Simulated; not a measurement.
Consider AlN in the zinc blende structure (space group F-43m, No. 216; a = 4.4032 Å). Axes: x, y, z lie along the cube axes.

It is then changed as follows: uniaxial strain ε_zz = −1.50 %, all other strain components held at zero; the atoms relax in the strained cell.

Computed with PBE (plane waves to 420 eV, PAW, no SOC).

Problem. Give the band edges at the high-symmetry points of the new zone, measured from its valence-band maximum.

Solution. 
```csv
point,valence edge (eV),conduction edge (eV)
Γ,0.00,4.07
X,-1.76,3.30
P,-2.71,6.08
N,-0.46,7.25
M,-1.88,3.24
S,-1.50,4.96
S₀,-1.50,4.96
R,-2.70,5.92
G,-2.70,5.92
```

The gap is 3.24 eV, indirect, Γ → M.

No phonon test of stability was made. This is not the structure that AlN has at room temperature and ambient pressure. k-point labels follow each cell's own Brillouin zone.

The program is an electronic-structure code.
